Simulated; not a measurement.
Consider NiSi (space group Pnma, No. 62; non-magnetic).

```xyz
8
Lattice="5.1899 0.0000 0.0000 0.0000 3.3505 0.0000 0.0000 0.0000 5.6240" Properties=species:S:1:pos:R:3 pbc="T T T"
Ni     2.6362     0.8376     3.8706
Ni     0.0412     0.8376     4.5654
Ni     2.5537     2.5128     1.7534
Ni     5.1487     2.5128     1.0586
Si     3.5251     0.8376     0.4655
Si     0.9302     0.8376     2.3465
Si     1.6648     2.5128     5.1586
Si     4.2597     2.5128     3.2775
```

Cartesian axes are those of the cell as printed.

The values are results of DFT with PBE, PAW potentials and a 420 eV plane-wave cutoff, scalar-relativistic without spin-orbit coupling, not measurements.

For the base:

```
Item       Result
--------  -------
Pressure  0.0 GPa
```

One thing is altered: the symmetric strain tensor [0.0205 0.0153 0.0069; 0.0153 0.0088 0.0053; 0.0069 0.0053 0.0000], atoms relaxed at fixed cell.

### Question
What happens to the largest internal atomic displacement and pressure?

### Answer
The largest internal atomic displacement is 0.010 Å; the pressure (mean of the normal stresses, compression positive) goes from zero to -4.4 GPa.

Whether these cells are dynamically stable was not tested. Seeded moments were not kept for the base. The final runs are not spin-polarised.
